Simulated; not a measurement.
Base system: TiB2 (space group P6/mmm, No. 191; relaxed with 0.1 eV smearing).

```xyz
3
Lattice="3.0322 0.0000 0.0000 -1.5161 2.6260 0.0000 0.0000 0.0000 3.2237" Properties=species:S:1:pos:R:3 pbc="T T T"
Ti     0.0000     0.0000     0.0000
B      0.0000     1.7507     1.6119
B      1.5161     0.8753     1.6119
```

Cartesian axes are those of the cell as printed.

The values are results of PBE (PAW, no SOC), earlier PAW set, not measurements.

Strains are applied to the cell and any free atomic positions relax; under biaxial strain the out-of-plane vector relaxes too.

One change was made to it. Results:

```csv
quantity,base,after
"pressure (mean of the normal stresses, compression positive)",0.0 GPa,-3.6 GPa
volume per atom,8.56 Å³,8.67 Å³
```

Q: Which of these changes matches the shifts?
A. biaxial strain +3.86 %, plane normal [001], relaxed out of plane
B. biaxial strain +0.84 %, plane normal [001], relaxed out of plane
C. biaxial strain −4.64 %, plane normal [001], relaxed out of plane
D. uniaxial strain ε_yy = +2.41 %

A: B, biaxial strain +0.84 %, plane normal [001], relaxed out of plane. For comparison, the pressure in the other runs: uniaxial strain ε_yy = +2.41 % gives -6.1 GPa; biaxial strain +3.86 %, plane normal [001], relaxed out of plane gives -14.9 GPa; biaxial strain −4.64 %, plane normal [001], relaxed out of plane gives 24.9 GPa.

No phonon test of stability was made. All final runs are without spin polarisation.
